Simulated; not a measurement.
Consider ZnSe in the zinc blende structure (space group F-43m, No. 216; a = 5.733 Å). Axes: x, y, z lie along the cube axes.

Level of theory: PBE (PAW, spin-orbit coupling left out).

Free-standing slabs (2 atom(s) a layer) normal to [110] with 15 Å of vacuum; in-plane cell held at bulk.

One change was made to it. Results:

```tsv
quantity	base	after
valence-band top at Γ (three highest levels, from the VBM)	0.00, 0.00, 0.00 eV	0.00, -0.34, -0.40 eV
band gap	1.15 eV	1.85 eV
excess energy per area of both faces (slab less bulk energy over the cell's area: twice a surface energy)	–	0.61 J/m²
gap character	–	direct at Γ
```

### Question
Name the change that was made.
A) 4 layers
B) 6 layers
C) 5 layers

### Answer
A, 4 layers. For comparison, the band gap in the other runs: 5 layers gives 1.72 eV; 6 layers gives 1.65 eV.

Slab and bulk use different k-meshes, which limits the precision of the excess energy. No phonon test of stability was made. Labels are those of the standard path for the cell's own space group.
